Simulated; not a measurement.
Base system: K in the bcc (W type) structure (space group Im-3m, No. 229).

K has the cubic space group Im-3m (No. 229), the bcc (W type) structure, Pearson symbol cI2. Lattice parameters: a = 5.3442 Å, b = 5.3442 Å, c = 5.3442 Å, α = 90.00°, β = 90.00°, γ = 90.00°. K on 2a is coordinated by 8 K at 4.628 Å and 6 K at 5.344 Å. (Neighbours: up to the widest gap in distance over summed covalent radii, below 1.35, at either atom.)
(The calculation used a cell of 1 atom; values per cell refer to that cell.)

The other end (x = 1) is Rb in the bcc (W type) structure (space group Im-3m, No. 229): 94.99 Å³/atom, gap zero.

All numbers come from r2SCAN (plane waves to 500 eV, PAW, without spin-orbit coupling), earlier PAW set.

Base values:

- Volume per atom: 76.32 Å³
- Band gap: zero

Now apply this change: Rb replaces 50.0 % of the K, ordered in a cell of 4 atoms (starting symmetry P4/nmm) and fully relaxed.

Tabulated Pauling electronegativity and covalent radius: K 0.82, 2.03 Å; Rb 0.82, 2.20 Å.

Starting cell:

```
KRb
1.0
    0.00000    -5.55378     0.00000
    0.00000     0.00000    -5.55378
   11.10755     0.00000     0.00000
Rb K
2 2
Direct
  0.00000   0.00000   0.00000
  0.50000   0.50000   0.75000
  0.00000   0.00000   0.50000
  0.50000   0.50000   0.25000
```

Task: Predict the new volume per atom and band gap.

Result: The volume per atom increases by 9.51 Å³ to 85.83 Å³; the band gap stays zero.

Each cell is one ordered arrangement of few atoms, which overstates ordering effects compared with a random alloy. Whether these cells are dynamically stable was not tested.

The program is a code for electronic structure.
